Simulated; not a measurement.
## What biaxial strain −0.83 %, plane normal [111], relaxed out of plane does to HgSe

The parent structure is HgSe in the zinc blende structure (space group F-43m, No. 216; a = 6.133 Å). Axes: x, y, z lie along the cube axes.

It is then changed as follows: biaxial strain −0.83 %, plane normal [111], relaxed out of plane (Cartesian); in-plane vectors clamped, the third vector and the atoms free.

Computed with PBEsol, no SOC. Settings: 9×9×9 k-points, 0.05 eV Fermi–Dirac smearing.

- Volume per atom: 28.57 Å³ (base 28.83 Å³)
- Space group: R3m (No. 160) (base F-43m (No. 216))
- Shortest interatomic distance: 264.8 pm (base 265.6 pm)
- Energy relative to the base (free energy F): +1.1 meV/atom
- Pressure (mean of the normal stresses, compression positive): 0.5 GPa (base 0.0 GPa)
- Band gap: zero (base zero)
- Out-of-plane strain: +0.77 % (rough)
- Mean in-plane stress (compression positive): +0.7 GPa (rough)

Final structure (turned so that z lies along the plane normal):

```xyz
2
Lattice="4.3005 0.0000 0.0000 2.1503 3.7244 0.0000 2.1503 -1.2415 3.5681" Properties=species:S:1:pos:R:3 pbc="T T T"
Hg     0.0000     0.0000     0.0141
Se     4.3005     0.0000     2.6619
```

Without a gap, meshes like the base's 9×9×9 leave anisotropic stresses uncertain by several tenths of a GPa, and small strain energies with them. With Hg present, leaving out spin-orbit coupling can change the band edges. No phonon test of stability was made. All final runs are without spin polarisation. Unstrained zinc blende HgSe is known as a zero-gap semimetal with inverted bands, so the base's zero gap is no artefact of the functional.
